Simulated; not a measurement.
Step by step: formation energy of the neutral V_Si in SiC (3C, zinc blende, F-43m)

Subject: the formation energy of the neutral V_Si in SiC (3C, zinc blende, F-43m). Reaction: 32 SiC (3C, zinc blende) → cell A + Si (diamond).

A: a supercell of 64 sites of SiC (3C, zinc blende, F-43m) with one empty Si site amid 4 C; spin state with PBE: moments up on 3 and down on 1 atoms, net moment 2.0 μB a cell.

The program with PAW potentials; structures come from PBE relaxations, nuclei static, no net charge. The program runs with its default PAW set. Larger cells are relaxed from a start prepared with the learned potential CHGNet, on a coarser mesh till forces fall under 0.03 eV/Å, which some starts already meet. A dispersion term (D3(BJ), or D4 for r2SCAN) was computed beside these levels and is taken off wherever the name lacks it. No search over spin orders was made beyond those shown. Mesh and cell size may move defect energies by 0.1 eV or more. The value holds for the reservoirs listed; other chemical potentials shift it.

Total energies of the cells in eV, at zero smearing width. They compare only within one column; the weights balance every element.

```json
[
 {"cell": "A: SiC:V_Si", "atoms": "63", "weight": "+1", "PBE": "-27745.68604"},
 {"cell": "Si (diamond)", "atoms": "2", "weight": "+1/2", "PBE": "-1271.61962"},
 {"cell": "SiC (3C, zinc blende)", "atoms": "64", "weight": "−1", "PBE": "-28389.12742"}
]
```

PBE: (-27745.68604) + 1/2 × (-1271.61962) − (-28389.12742) = 7.632 eV.
